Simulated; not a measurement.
Step 2 of the relaxation of H interstitial in zinc-blende ZnSe, charge +1: positions (Å) and forces (eV/Å). All values below come from PBE, PAW (plane waves to 420 eV). 2×2×2 shifted k-points, no spin polarisation. The relaxation began from host sites, with small random moves. Other starts of this defect can end lower.

```
65
Lattice="11.4690 0.0000 0.0000 0.0000 0.0000 -11.4690 0.0000 11.4690 0.0000" Properties=species:S:1:pos:R:3:forces:R:3 pbc="T T T"
Zn     0.0327     0.0407    -0.0200    0.0243   -0.0712   -0.0973
Zn    -0.0110     2.8908    -2.8591    0.0232   -0.0484   -0.1417
Zn     2.8871     2.8662     0.0004   -0.0865   -0.0810   -0.1037
Zn     2.8600     0.0237    -2.8050   -0.0797   -0.0441   -0.1708
Se     1.4289     4.3117    -1.4434    0.0845   -0.1026    0.0772
Se     1.4246     1.4435    -4.2937   -0.0041   -0.0433    0.0620
Se     4.3289     1.4334    -1.4358    0.0242    0.0845    0.0863
Se     4.3034     4.3029    -4.3094   -0.0042   -0.0328   -0.0054
Zn     0.0009     5.7302     0.0091   -0.0872    0.0862    0.0570
Zn     0.0059     8.6014    -2.8687   -0.1003   -0.0925   -0.0821
Zn     2.8843     8.5846     0.0175   -0.0007   -0.0127   -0.0024
Zn     2.8865     5.7338    -2.8768    0.0301    0.0622   -0.0663
Se     1.4331    10.0030    -1.4360    0.0574    0.1031    0.1294
Se     1.4346     7.1652    -4.3027    0.0212   -0.0079    0.0428
Se     4.3074     7.1666    -1.4384   -0.0188    0.0014    0.0051
Se     4.2800    10.0547    -4.2884    0.0179    0.0235    0.0326
Zn    -0.0064    -0.0099    -5.7274   -0.0018    0.0152   -0.0227
Zn    -0.0190     2.8862    -8.5949   -0.0385    0.0388    0.0659
Zn     2.8682     2.8578    -5.7326    0.0347    0.0604   -0.0078
Zn     2.8696    -0.0120    -8.5993    0.1140   -0.0807    0.0753
Se     1.4356     4.2958    -7.1632   -0.0100   -0.0319   -0.0219
Se     1.4444     1.4367   -10.0101    0.0029    0.1050   -0.1242
Se     4.2985     1.4305    -7.1642   -0.0127    0.0017   -0.0429
Se     4.2955     4.2967   -10.0477    0.0569    0.0466    0.0488
Zn     0.0003     5.7391    -5.7339   -0.0156    0.0027   -0.0235
Zn    -0.0022     8.6103    -8.6033    0.0118    0.0123   -0.0127
Zn     2.8682     8.6098    -5.7291    0.0233   -0.0315   -0.0110
Zn     2.8688     5.7301    -8.5981   -0.0131    0.0057   -0.0059
Se     1.4355    10.0378    -7.1637   -0.0380    0.0068   -0.0178
Se     1.4318     7.1646   -10.0318    0.0131   -0.0165   -0.0197
Se     4.2966     7.1684    -7.1715    0.0129    0.0235    0.0216
Se     4.3055    10.0295   -10.0315   -0.0079    0.0097    0.0057
Zn     5.7426    -0.0112     0.0155    0.0281   -0.0324    0.0020
Zn     5.7496     2.8797    -2.8925    0.0080    0.0271   -0.0040
Zn     8.5986     2.8734     0.0058   -0.0437    0.0645    0.0678
Zn     8.5905    -0.0163    -2.8809    0.0083   -0.0286   -0.0330
Se     7.1714     4.2980    -1.4385    0.0142   -0.0110   -0.0100
Se     7.1755     1.4356    -4.3086    0.0094    0.0023    0.0124
Se    10.0271     1.4511    -1.4501    0.0182   -0.0641    0.0270
Se    10.0297     4.3071    -4.3066    0.0097    0.0158    0.0136
Zn     5.7434     5.7403    -0.0047   -0.0048   -0.0139    0.0058
Zn     5.7312     8.6115    -2.8814   -0.0042    0.0101    0.0170
Zn     8.6140     8.6085    -0.0037    0.0024   -0.0191    0.0144
Zn     8.5991     5.7475    -2.8720   -0.0113   -0.0209   -0.0051
Se     7.1730    10.0333    -1.4317   -0.0298    0.0129   -0.0198
Se     7.1640     7.1755    -4.3040    0.0051   -0.0060   -0.0157
Se    10.0399     7.1640    -1.4367    0.0543   -0.0016    0.0119
Se    10.0365    10.0272    -4.3028    0.0099    0.0266    0.0416
Zn     5.7321    -0.0018    -5.7282   -0.0003   -0.0297   -0.0140
Zn     5.7309     2.8601    -8.6049    0.0015    0.0122    0.0070
Zn     8.6045     2.8768    -5.7464   -0.0095   -0.0158    0.0015
Zn     8.6086    -0.0075    -8.6053   -0.0139    0.0125    0.0009
Se     7.1624     4.3009    -7.1748   -0.0058   -0.0124   -0.0031
Se     7.1720     1.4318   -10.0380    0.0141    0.0078   -0.0004
Se    10.0375     1.4305    -7.1694    0.0388    0.0044   -0.0002
Se    10.0319     4.3061   -10.0346   -0.0009   -0.0232   -0.0212
Zn     5.7368     5.7423    -5.7420   -0.0015    0.0076    0.0000
Zn     5.7472     8.5928    -8.5971   -0.0264    0.0080    0.0039
Zn     8.6044     8.6031    -5.7361   -0.0278   -0.0200   -0.0334
Zn     8.5964     5.7400    -8.5924    0.0013    0.0149   -0.0164
Se     7.1687    10.0372    -7.1706    0.0128   -0.0036    0.0225
Se     7.1751     7.1710   -10.0404    0.0201    0.0012   -0.0043
Se    10.0399     7.1742    -7.1756   -0.0106   -0.0068    0.0221
Se    10.0559    10.0592   -10.0572    0.0173   -0.0024   -0.0040
H      1.3822     1.4961    -1.3393   -0.1164    0.0921    0.1832
```

The cell's energy here lies 2.24 eV above the relaxed end, reached after 19 steps.
